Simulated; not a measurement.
# Hf on the 1x1 (110) surface of bcc Mo, one in a 2x2 cell, started at the site 'bridge Mo-Mo (span 2.7 Å)'

These are PBE (plane waves to 420 eV, PAW) values and carry that method's errors.

Slab: 17 atoms, 6.5 Å thick at the start under the adsorbate (thin: gaps and levels are the slab's own); k 6x6x1, smearing 0.1 eV, dipole-corrected; 8 atoms held, the rest relaxed; symmetry of the start imposed; spin-polarised, no spin-orbit, no U, no dispersion correction. The starting moment vanished. At the end it is bonded to 4 Mo. In PBE this state lies 0.30 eV over the lowest of the starts that converged ('bridge Mo-Mo (span 3.2 Å)').

* **adsorption energy against an atom of hcp Hf**: 0.82 eV
* **work function of the top face**: 2.92 eV
* **change of the work function**: -1.67 eV
* **change of the step from the bottom to the top vacuum level, against the clean slab**: -1.61 eV
* **energy released by relaxation** (mostly set by the chosen start, with Hf about 1 Å from its final place): 2.80 eV
* **height of the binding atom over the mean of the host atoms within 0.3 Å of the top one**: 3.889 bohr
* **magnetic moment of the cell**: 0.00 μB
* **nearest host atoms of the binding atom**: Mo at 2.54 Å, Mo at 2.54 Å, Mo at 3.28 Å
* **largest move of a host atom**: 0.13 Å
* **cost**: about 90 core-minutes (a rough figure)

A negative adsorption energy means that the adsorbate is more stable on the surface than in its reference.
